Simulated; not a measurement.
# BeS, point defects

Take a 24-atom supercell of BeS in the zinc blende structure (space group F-43m, No. 216; a = 4.876 Å) at its relaxed geometry as the base.

One neutral defect a cell, atoms relaxed at fixed cell.

Level of theory: PBE (plane waves to 420 eV, PAW, no spin-orbit coupling).

```tsv
variant	gap of the supercell	pressure	largest displacement of a host atom from its site in the perfect cell
perfect supercell	3.15 eV	0.0 GPa	–
Be on a S site (antisite), symmetric start	zero	0.5 GPa	0.16 Å
H interstitial (started 2.11 Å from the nearest host atom), symmetric start	0.76 eV	0.9 GPa	0.04 Å
Be vacancy	zero	0.2 GPa	0.11 Å
Li interstitial (started 1.99 Å from the nearest host atom)	zero	2.0 GPa	0.08 Å
S on a Be site (antisite)	…	…	…
```

Complete the table.


- S on a Be site (antisite), gap of the supercell: 0.60 eV
- S on a Be site (antisite), pressure: 4.2 GPa
- S on a Be site (antisite), largest displacement of a host atom from its site in the perfect cell: 0.40 Å

Other magnetic orders, which the real material may have, were not ruled out. The cell is small, so the values are those of an ordered compound at a high defect concentration; dilute-limit values will differ. A case with no gap was solved on a k-mesh chosen for an insulator, which is coarse for it. Defects with a symmetric start kept the site's symmetry and may sit on a saddle; the others started slightly shaken. Starting moments died away, wholly or in part, for Li interstitial (started 1.99 Å from the nearest host atom) and S on a Be site (antisite); another magnetic solution may exist. Where the two band edges lie in opposite spin channels, the gap is a spin-flip gap.

The program is a first-principles code.
